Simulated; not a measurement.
Input and output of a self-consistent single point for ZrTi (P1, 2 atoms in the cell) (unnamed code).

Level of theory: LDA (PW92) with spin-orbit coupling, PAW files made with PBE (plane waves; the unnamed code).

```
CELL_PARAMETERS angstrom
      3.11193     0.00000     0.00000
      0.00000     3.11193     0.00000
      0.00000     0.00000     4.19777
ATOMIC_POSITIONS crystal
  Zr 0.50218 0.50043 0.51664
  Ti 0.99782 0.99957 0.98336
```

Reference input (self-consistent single point, DFT, LDA (PW92), plane waves, PAW files made with PBE): kpoints.mp_grid.grid = 8 8 6; hamiltonian.xc = lda; hamiltonian.pseudopotentials = {kind: paw} (an earlier, softer set of the program's PAW files); scf.occupations.method = gaussian; scf.occupations.width = 0.0073 Ry. This run's input differs from it in these lines:

Unnamed-code input:
```diff
@@ -15,3 +15,6 @@
     paw: { folder: ./paw }
-    kind: paw
+    kind: paw_fr
+magnetization:
+  noncollinear: true
+  spin_orbit: true
 scf:
```

Output (repeated stretches shortened):

```
SCF iter   1: F=—  HF=-6529.035649 eV  |F-HF|=—  |Δ(HF+E_count)|=         —  Δρ=7.58e-2  dr2=3.82e0  dr2_m=0.00e0 (ungated)  ethr=3.10e-3  |M|=0.00e0 ∫|m|=0.00e0 μB  |m|>n=0.0e0 m-floor=0.0e0 τ_xc=0.0e0  β_m=0.30  ⟨swp⟩=5.2  Hψ=28080  notcnv=0
all-band conjugate gradients solve this SCF's bands
preconditioner: auto → none
   [... lines left out ...]
SCF iter   8: F=—  HF=-6528.417831 eV  |F-HF|=—  |Δ(HF+E_count)|=   2.60e-6  Δρ=7.62e-5  dr2=3.33e-6  dr2_m=0.00e0 (ungated)  ethr=2.74e-7  |M|=0.00e0 ∫|m|=0.00e0 μB  |m|>n=0.0e0 m-floor=0.0e0 τ_xc=0.0e0  β_m=0.59  ⟨swp⟩=1.4  Hψ=6478  notcnv=0  defer=382
SCF iter   9: F=-6528.417832 eV  HF=-6528.417832 eV  |F-HF|=5.58e-8  |Δ(HF+E_count)|=   6.22e-7  Δρ=1.72e-5  dr2=7.78e-8  dr2_m=0.00e0 (ungated)  ethr=4.17e-10  |M|=0.00e0 ∫|m|=0.00e0 μB  |m|>n=0.0e0 m-floor=0.0e0 τ_xc=0.0e0  ⟨swp⟩=7.5  Hψ=28309  notcnv=0
SCF 1 converged in 9 iterations: F = -6528.417832 eV  dr2 = 7.78e-8
Magnetization: |M| = 0.0000 μB,  M = (+0.0000, +0.0000, +0.0000) μB
Absolute magnetization: 0.0000 μB (∫|m|)
  site 0: m = (+0.0000, +0.0000, +0.0000) μB, |m| = 0.0000 μB  (R = 1.21 Å)
  site 1: m = (+0.0000, +0.0000, +0.0000) μB, |m| = 0.0000 μB  (R = 1.21 Å)
Free energy (F): -6528.417832 eV
Internal energy: -6528.402721 eV  (E = F + TS)
E sigma→0 (E₀):  -6528.410276 eV
Entropy (-TS):   -0.015111 eV (-7.556 meV/atom)
Fermi energy:    13.286388 eV
--- Forces (eV/Å), atoms counted from 1 ---
  atom   1  Zr    -0.03786126    -0.00751408    -0.54463103
  atom   2  Ti     0.03786323     0.00751434     0.54469742
--- Stress (GPa, compression-positive) ---
       -6.683978       0.002715       0.010035
        0.002715      -6.686227       0.001932
        0.010035       0.001932      -7.082860
  P = ⅓ Tr σ = -6.8177 GPa (-68.177 kbar)
  The stress holds the Pulay correction. Without it, at fixed plane waves, as pw.x and ABINIT print it: P = -6.8349 GPa
```

The run converged in 9 iterations. Against the reference run the pressure stays at -6.82 GPa and the largest force hardly changes (0.545 to 0.546 eV/Å).

The starting cell comes from a database of computed structures (which also holds hypothetical and non-ambient phases and stackings), without a prior relaxation at this level. Its atoms were displaced at random from the sites of space group no. 123. With a pressure of about -7 GPa the cell is away from its equilibrium volume at this level. The unnamed code's pressure includes its estimate of the finite-basis (Pulay) stress.

Cost on one core of a shared machine: roughly 90 s.
